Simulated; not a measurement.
Starting structure for NH2 on the 1x1 (110) surface of zinc-blende InP (cut with top plane In + P), one in a 2x1 cell, started at the site 'hollow P'.

Host crystal: zinc-blende InP, with a band gap (PBE, scalar-relativistic without spin-orbit coupling).

```xyz
23
Lattice="8.4287 0.0000 0.0000 0.0000 5.9600 0.0000 0.0000 0.0000 27.5000" Properties=species:S:1:pos:R:3 pbc="T T T"
In     2.1072     3.2797     9.9715
In     6.3215     3.2797     9.9715
P      0.0000     4.5328     9.3145
P      4.2144     4.5328     9.3145
In     0.0000    -0.1360    11.5677
In     4.2144    -0.1360    11.5677
P      2.1072     1.3599    11.6470
P      6.3215     1.3599    11.6470
In     2.1072     2.8716    13.7501
In     6.3215     2.8716    13.7501
P      0.0000     4.3858    13.7499
P      4.2144     4.3858    13.7499
In     0.0000    -0.1360    15.9322
In     4.2144    -0.1360    15.9322
P      2.1072     1.3598    15.8531
P      6.3215     1.3598    15.8531
In     2.1072     3.2796    17.5286
In     6.3215     3.2796    17.5286
P      0.0000     4.5328    18.1854
P      4.2144     4.5328    18.1854
N      0.0000     3.2796    19.4854
H      0.8200     3.2796    20.0654
H     -0.8200     3.2796    20.0654
```

These are PBE (plane waves to 420 eV, PAW) values and carry that method's errors.

Slab: 23 atoms, 8.9 Å thick at the start under the adsorbate (thin: gaps and levels are the slab's own); k 3x4x1, smearing 0.01 eV, dipole-corrected; 8 atoms held, the rest relaxed; symmetry of the start imposed; spin-polarised, no spin-orbit, no U, no dispersion correction. Held atoms (counted from 1): 1, 2, 3, 4, 5, 6, 7, 8.

Which atoms move most when this structure relaxes, how far, and what energy is gained?

the energy falls by 1.22 eV. The run ends with a moment of 0.7 μB a cell, a value that depends on the mesh. At the end it is bonded to P. In PBE it is, or lies within 0.03 eV of, the lowest of the starts that converged. Moves over a fifth of the largest (Å, atoms counted from 1):

| atom | Δx | Δy | Δz |
|---|---|---|---|
| H22 | 0.02 | 2.46 | -0.50 |
| H23 | -0.02 | 2.46 | -0.50 |
| N21 | 0.00 | 1.89 | -0.05 |

Path of the relaxation:

```
step  E − E_final (eV)
----  ----------------
1                1.217
4                0.674
7                0.482
10               0.398
12               0.322
15               0.150
19               0.007
22               0.000
```
